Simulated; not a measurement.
# Lu: response to strain

Take Lu in the hcp (Mg type) structure (space group P6_3/mmc, No. 194; relaxed with 0.1 eV smearing) as the base.

```
CELL_PARAMETERS angstrom
      3.50616     0.00000     0.00000
     -1.75308     3.03643     0.00000
      0.00000     0.00000     5.48202
ATOMIC_POSITIONS crystal
  Lu 0.66667 0.33333 0.75000
  Lu 0.33333 0.66667 0.25000
```

Cartesian axes are those of the cell as printed.

Strains are applied to the cell and any free atomic positions relax.

Method: plane-wave PAW DFT at the PBE level (unnamed code 420 eV), no spin-orbit coupling.

Notes on the quantities. energy relative to the base: free energy F; pressure: mean of the normal stresses, compression positive.

| variant | energy relative to the base | shortest interatomic distance | pressure |
|---|---|---|---|
| base | 0 meV/atom | 3.407 Å | 0.0 GPa |
| uniaxial strain ε_xx = −3.00 % | +7.9 meV/atom | 3.389 Å | 1.5 GPa |
| uniaxial strain ε_xx = −2.00 % | +3.4 meV/atom | 3.395 Å | 1.0 GPa |
| uniaxial strain ε_xx = −1.00 % | +0.8 meV/atom | ? | ? |
| uniaxial strain ε_xx = −0.50 % | +0.2 meV/atom | 3.404 Å | 0.2 GPa |
| uniaxial strain ε_xx = +0.50 % | +0.2 meV/atom | 3.410 Å | -0.2 GPa |
| uniaxial strain ε_xx = +1.00 % | +0.8 meV/atom | 3.413 Å | -0.5 GPa |
| uniaxial strain ε_xx = +1.50 % | +1.8 meV/atom | 3.416 Å | -0.7 GPa |
| uniaxial strain ε_xx = +2.50 % | +4.8 meV/atom | 3.421 Å | -1.1 GPa |
| uniaxial strain ε_xx = +3.00 % | +6.9 meV/atom | 3.424 Å | -1.3 GPa |

Question: Fill in the withheld entries from the trend.

Answer: 
- uniaxial strain ε_xx = −1.00 %, shortest interatomic distance: 3.401 Å
- uniaxial strain ε_xx = −1.00 %, pressure: 0.5 GPa

No phonon test of stability was made.
